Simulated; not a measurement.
Start of a relaxation of a bare Na wire along [111], 31 atoms a period:

```xyz
31
Lattice="28.5000 0.0000 0.0000 0.0000 29.0000 0.0000 0.0000 0.0000 3.6373" Properties=species:S:1:pos:R:3 pbc="T T T"
Na     5.6768    11.5302     1.2124
Na     5.6768    17.4699     1.2124
Na     7.3914     8.5603     2.4249
Na     7.3914    14.5000     2.4249
Na     7.3914    20.4397     2.4249
Na     9.1061    11.5302     3.6373
Na     9.1061    17.4699     3.6373
Na    10.8207     8.5603     1.2124
Na    10.8207    14.5000     1.2124
Na    10.8207    20.4397     1.2124
Na    12.5354     5.5904     2.4249
Na    12.5354    11.5302     2.4249
Na    12.5354    17.4699     2.4249
Na    12.5354    23.4095     2.4249
Na    14.2500     8.5603     3.6373
Na    14.2500    14.5000     0.0000
Na    14.2500    20.4397     0.0000
Na    15.9646     5.5904     1.2124
Na    15.9646    11.5302     1.2124
Na    15.9646    17.4699     1.2124
Na    15.9646    23.4095     1.2124
Na    17.6793     8.5603     2.4249
Na    17.6793    14.5000     2.4249
Na    17.6793    20.4397     2.4249
Na    19.3939    11.5302     0.0000
Na    19.3939    17.4699     0.0000
Na    21.1086     8.5603     1.2124
Na    21.1086    14.5000     1.2124
Na    21.1086    20.4397     1.2124
Na    22.8232    11.5302     2.4249
Na    22.8232    17.4699     2.4249
```

Calculation: PBE (plane waves to 420 eV, PAW). Mesh 1×1×18. No spin polarisation. Isolated but for its images some 11 Å away. An idealised model, cut from the bulk lattice. Fermi–Dirac width 0.05 eV. Atoms and the period are free.

What does it relax into, and how much energy is released?

The free energy falls by 0.133 eV a period.

```xyz
31
Lattice="28.5000 0.0000 0.0000 0.0000 29.0000 0.0000 0.0000 0.0000 3.6392" Properties=species:S:1:pos:R:3 pbc="T T T"
Na     5.8769    11.5753     1.0358
Na     5.8769    17.4247     1.0358
Na     7.5310     8.7086     2.6046
Na     7.3680    14.5000     2.6104
Na     7.5310    20.2914     2.6046
Na     9.2196    11.5954     3.6384
Na     9.2196    17.4046     3.6384
Na    10.8091     8.5403     1.0292
Na    10.8359    14.5000     1.2908
Na    10.8091    20.4597     1.0292
Na    12.5950     5.7866     2.6041
Na    12.5430    11.5438     2.3475
Na    12.5430    17.4562     2.3475
Na    12.5950    23.2134     2.6041
Na    14.2500     8.6919     3.6392
Na    14.2500    14.5000     0.0000
Na    14.2500    20.3081     0.0000
Na    15.9050     5.7866     1.0351
Na    15.9570    11.5438     1.2917
Na    15.9570    17.4562     1.2917
Na    15.9050    23.2134     1.0351
Na    17.6909     8.5403     2.6100
Na    17.6641    14.5000     2.3484
Na    17.6909    20.4597     2.6100
Na    19.2804    11.5954     0.0008
Na    19.2804    17.4046     0.0008
Na    20.9690     8.7086     1.0346
Na    21.1320    14.5000     1.0288
Na    20.9690    20.2914     1.0346
Na    22.6231    11.5753     2.6034
Na    22.6231    17.4247     2.6034
```
